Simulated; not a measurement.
## Si: alloy series

The reference is Si in the diamond structure (space group Fd-3m, No. 227).

```yaml
crystal:
  lattice:
    - [0.00000, 2.71688, 2.71688]
    - [2.71688, 0.00000, 2.71688]
    - [2.71688, 2.71688, 0.00000]
  atoms:
    - { symbol: Si, position: [0.50000, 0.50000, 0.50000] }
    - { symbol: Si, position: [0.75000, 0.75000, 0.75000] }
```

The other end (x = 1) is Mg in the diamond structure (space group Fd-3m, No. 227; a hypothetical phase, not in the database extracts checked): 39.01 Å³/atom, gap zero; Mg is hcp at ambient conditions.

Mg replaces a fraction x of Si; each row is one arrangement (x, atoms in the cell, starting space group or random), fully relaxed.

Level of theory: PBEsol, PAW, 420 eV (no SOC).

Notes on the quantities. mixing energy: to 0.01 eV only: unlike meshes or grids; against Mg in the hypothetical diamond structure, which lies well above hcp Mg in energy, so negative values do not show stability against Si and hcp Mg.

```json
[
 {"case": "base", "mixing energy": "–", "volume per atom": "20.05 Å³"},
 {"case": "x(Mg) = 0.5, 8 atoms, C2/m", "mixing energy": "-0.42 eV/atom", "volume per atom": "17.75 Å³"},
 {"case": "x(Mg) = 0.5, 8 atoms, Amm2", "mixing energy": "-0.09 eV/atom", "volume per atom": "24.50 Å³"},
 {"case": "x(Mg) = 0.625, 8 atoms, R3m", "mixing energy": "-0.30 eV/atom", "volume per atom": "22.47 Å³"},
 {"case": "x(Mg) = 0.75, 8 atoms, C2/m", "mixing energy": "-0.66 eV/atom", "volume per atom": "19.93 Å³"}
]
```

Each cell is one ordered arrangement of few atoms, which overstates ordering effects compared with a random alloy. Stability against distortions was not tested. The final runs are not spin-polarised. Under x(Mg) = 0.5, 8 atoms, C2/m, x(Mg) = 0.5, 8 atoms, Amm2 and x(Mg) = 0.75, 8 atoms, C2/m the cell changed shape so far that it is another structure. The R3m cell kept its space group but collapsed from 31.90 to 22.47 Å³/atom, so it is no longer a diamond-like lattice either.
